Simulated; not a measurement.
Base system: Al in the fcc (Cu type) structure (space group Fm-3m, No. 225; a = 4.041 Å; relaxed with 0.1 eV smearing). Axes: x, y, z lie along the cube axes.

All numbers come from PBE, spin-orbit coupling left out.

One thing is altered: tensile biaxial strain of 2.08 % in the plane normal to [111], as in epitaxy on a mismatched substrate; the out-of-plane cell vector and the atoms relax.

Q: Estimate the effect on the in-plane stress, out-of-plane strain and energy relative to the base.

A: The mean in-plane stress (compression positive) comes out as -2.1 GPa; the out-of-plane strain amounts to -1.99 %; the energy goes up by 4.6 meV/atom.

No phonon test of stability was made.
